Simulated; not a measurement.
KBr (rock salt), cut as (100) film, 2 layers, bare; geometry relaxed with PBE. The relaxation kept the symmetry of its start, so a lower minimum of less symmetry isn't excluded. The in-plane lattice is held at the bulk value. The smallest surface cell admits no reconstruction. With PBE run with an electronic-structure code the gap on the k-mesh of the run is 4.36 eV. k-points: Γ-centred 6×6×1 mesh; occupations: Fermi-Dirac, 0.020 eV; spin polarisation not allowed. Scalar-relativistic, no spin-orbit coupling.

**Question.** What gap does the program with HSE06 give on the same geometry and mesh?

**Answer.** 5.46 eV, wider by 1.10 eV.
